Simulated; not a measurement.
System: B20 (FeSi-type) MnGe. Method: LDA (PAW).

Run with plane-wave cutoff 520 eV, 12×12×12 k mesh, Fermi–Dirac smearing 0.05 eV, spin-polarised start, scalar-relativistic PAW data made under PBE.

A third-order Birch–Murnaghan fit to the energies gives V0 = 12.098 Å³/atom, B0 = 198 GPa, B′ = 4.7.

```
V (Å³/atom)  P (GPa)
-----------  -------
11.615          8.87
11.857           ___
12.099         -0.01
12.341           ___
12.583           ___
```

Q: Estimate the withheld pressures from this fit; the answers are the runs' own values.

A: 
- 11.857, P (GPa): 4.19
- 12.341, P (GPa): -3.77
- 12.583, P (GPa): -7.04

The formula P = (3/2) B0 (x^(7/3) − x^(5/3)) [1 + (3/4)(B′ − 4)(x^(2/3) − 1)] with x = V0/V meets the computed pressures within 0.06 GPa when these rounded values are put in.

Note: the run is ferromagnetic and ended at about 1 μB per Mn; this order was assumed, not searched for, while real MnGe is a helimagnet at low temperature, and other spin states can have another volume and stiffness; the relaxation could not lower the start's symmetry, so the cell can be a saddle point above a distorted one.

The program is a first-principles code.
